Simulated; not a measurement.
The reference is YN in the rock salt structure (space group Fm-3m, No. 225; a = 4.856 Å).

It is then changed as follows: a hydrostatic pressure of 15 GPa.

Levels (PAW): PBEsol (420 eV, spin-orbit coupling left out); r2SCAN (500 eV, no spin-orbit coupling).

The geometry is relaxed with PBEsol.

| Property | Result |
|---|---|
| PBEsol gap character | absent |
| PBEsol band gap | zero |

With r2SCAN at the same geometry, the electron mass comes out as 1.2 mₑ along k, 0.11 mₑ across (at X); the gap character changes from absent to indirect, Γ → X; the band gap goes from zero to 0.39 eV; the hole mass (degenerate bands, along [100]) is 0.17, 1.0, 1.0 mₑ (at Γ).

Single points use the geometry relaxed with PBEsol. Their cutoffs differ, which shifts pressures a little. A case with no gap was solved on a k-mesh chosen for an insulator, which is coarse for it. Load acts through the strain it causes; cell and atoms are relaxed under it. Masses are band curvatures over ±0.01 Å⁻¹ around the edge. Along k means along the line from Γ to the band edge. Stability against distortions was not tested. Competing high-pressure phases were not computed. The final runs are not spin-polarised. The zero or small gap of YN can change with the level of theory.
